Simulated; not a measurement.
Surface energy of the (100) surface of zinc-blende GaP in its 1x1 cell (cut with top plane Ga, bottom plane P), relaxed from an ideal cut (the real face may reconstruct), with unlike faces, outermost plane spacing 1.38 Å in the ideal cut, from a spin-polarised start, worked from total energies, which count from the potentials' own zero.

These are PBE (plane waves to 420 eV, PAW) values and carry that method's errors.

Model: 10-atom slab, Ga5P5, 12.4 Å thick at the start, 7x7x1 mesh, Fermi-Dirac 0.025 eV, dipole correction, all atoms relaxed; symmetry of the start imposed; spin-polarised from one start with parallel moments (other orders not tried), ending with about 0.4 μB a cell, a value that depends on the mesh; orders that need a larger cell were not tried, no spin-orbit, no U. The slab shows no gap over 0.04 eV on its mesh.

| quantity | value |
|---|---|
| slab, Ga5P5 | -22694.0746 eV |
| bulk cell, GaP, on the slab's in-plane mesh | -4539.5574 eV |
| area of one face | 15.165 Å² |

Question: What surface energy follows, as the mean over the slab's two faces?

Answer: the slab holds N = 5 bulk cells, so E(slab) − N·E(bulk) = 3.712 eV. Divided by 2A = 30.33 Å² this is 122.4 meV/Å², and with 1 eV/Å² = 16.02 J/m², γ = 1.96 J/m².
